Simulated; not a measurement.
Consider AlN in the wurtzite structure (space group P6_3mc, No. 186; a = 3.130 Å, c = 5.018 Å). Axes: x lies along a and z along c of the hexagonal cell.

Computed with PBE, scalar-relativistic without spin-orbit coupling.

One thing is altered: the cell is stretched by 3.83 % along y with no lateral relaxation, atoms relaxed at fixed cell.

Q: Predict the stress tensor and what it implies for the stiffness.

A: Stress of the strained cell less that of the base (GPa, compression positive):
```
  -4.02    0.00    0.00
   0.00  -13.44    0.00
   0.00    0.00   -3.48
```

Then −Δσ_ii/ε with ε = 0.0383 gives secant stiffness values (nonlinear terms included at this strain): C22 ≈ 351 GPa, C12 ≈ 105 GPa and C23 ≈ 91 GPa.

As a check, the harmonic strain energy −½ V₀ Δσ:ε is 17 meV/atom; the computed energy rise is 17 meV/atom.

Whether these cells are dynamically stable was not tested.
